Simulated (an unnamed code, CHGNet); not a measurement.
For MoS₂ (R3m, No. 160, 3 atoms in the cell; start mp-1434; the known 3R polytype; the commoner 2H polytype has another space group), the machine-learned potential CHGNet-r²SCAN (trained on r²SCAN data) gives:

```
Item                    Value
-------------------  --------
lattice parameter a   3.185 Å
c axis length        19.570 Å
```

Question: What does PBE-D4 (unnamed code, PAW) give for the same quantities?

Answer: 
- lattice constant a: 3.157 Å (shrinks by 0.9 %)
- lattice parameter c: 18.114 Å (decreases by 7.4 %)

Changes are worked out from the printed values.

Unless a cell is named, each level is at its own relaxed cell (CHGNet-r²SCAN 19.11, PBE-D4 17.37 Å³/atom).

The crystal itself was run without spin with PBE-D4; a magnetic state was not tried in these runs.

Caveats: the relaxation could not lower the start's symmetry, so the cell can be a saddle point above a distorted one (CHGNet-r²SCAN, PBE-D4). The unnamed code's density-functional and Hartree–Fock values are scalar-relativistic unless marked +SOC, with PAW data made under PBE.

A start named mp-… is a Materials Project structure, which need not be a measured phase.
